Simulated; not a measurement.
Start of a relaxation of (SrTe)2/(PbTe)6 rock salt (001) superlattice on SrTe:

```xyz
16
Lattice="4.7518 0.0000 0.0000 0.0000 4.7518 0.0000 0.0000 0.0000 26.0640" Properties=species:S:1:pos:R:3 pbc="T T T"
Sr     0.0000     0.0000     0.0000
Te     2.3759     2.3759     0.0000
Sr     2.3759     2.3759     3.3600
Te     0.0000     0.0000     3.3600
Pb     0.0000     0.0000     6.6520
Te     2.3759     2.3759     6.6520
Pb     2.3759     2.3759     9.8760
Te     0.0000     0.0000     9.8760
Pb     0.0000     0.0000    13.1000
Te     2.3759     2.3759    13.1000
Pb     2.3759     2.3759    16.3240
Te     0.0000     0.0000    16.3240
Pb     0.0000     0.0000    19.5480
Te     2.3759     2.3759    19.5480
Pb     2.3759     2.3759    22.7720
Te     0.0000     0.0000    22.7720
```

All values below come from PBE (plane waves to 420 eV, PAW). Scalar-relativistic, without spin–orbit coupling. Its k-point mesh 7×7×2, Fermi–Dirac width 0.01 eV.

Held fixed: cell quantities a, b, angles; free forces relaxed under 0.02 eV/Å.

What does it relax into, and how much energy is released?

The energy falls by 0.041 eV, and the end has space group P4/nmm, which the start had and the run cannot lower.

```xyz
16
Lattice="4.7518 0.0000 0.0000 0.0000 4.7518 0.0000 0.0000 0.0000 26.4367" Properties=species:S:1:pos:R:3 pbc="T T T"
Sr     0.0000     0.0000     0.0117
Te     2.3759     2.3759     0.0170
Sr     2.3759     2.3759     3.3964
Te     0.0000     0.0000     3.3910
Pb     0.0000     0.0000     6.7126
Te     2.3759     2.3759     6.7322
Pb     2.3759     2.3759    10.0078
Te     0.0000     0.0000     9.9918
Pb     0.0000     0.0000    13.2813
Te     2.3759     2.3759    13.2870
Pb     2.3759     2.3759    16.5634
Te     0.0000     0.0000    16.5577
Pb     0.0000     0.0000    19.8369
Te     2.3759     2.3759    19.8530
Pb     2.3759     2.3759    23.1322
Te     0.0000     0.0000    23.1125
```
